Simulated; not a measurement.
Input:

```
CELL_PARAMETERS angstrom
      0.05310     3.09663     3.09663
      3.09663     0.05310     3.09663
      3.09663     3.09663     0.05310
ATOMIC_POSITIONS crystal
  Ga 0.99882 0.99882 0.99882
  Sb 0.75118 0.75118 0.75118
```

These are PBEsol, rigid bands (plane waves, PAW, scalar-relativistic) values and carry that method's errors. Condition of this run: uniaxial stress along [111] of -2 GPa (compression positive) (the target of the relaxation). Geometry: cell and atoms relaxed with PBEsol, then loaded as said.

Question: Is this a good metal at this level?

Answer: No. No gap shows, but r2SCAN opens one on the same cell, so the missing gap may be the functional's error (that test had no spin-orbit coupling). N(E_F) = 0.0021 states/eV a cell at 300 K and the Drude plasma energy along each Cartesian axis is 0.165 eV, far under that of a simple or noble metal.

Spin-orbit coupling is left out; it can open or close a small gap.
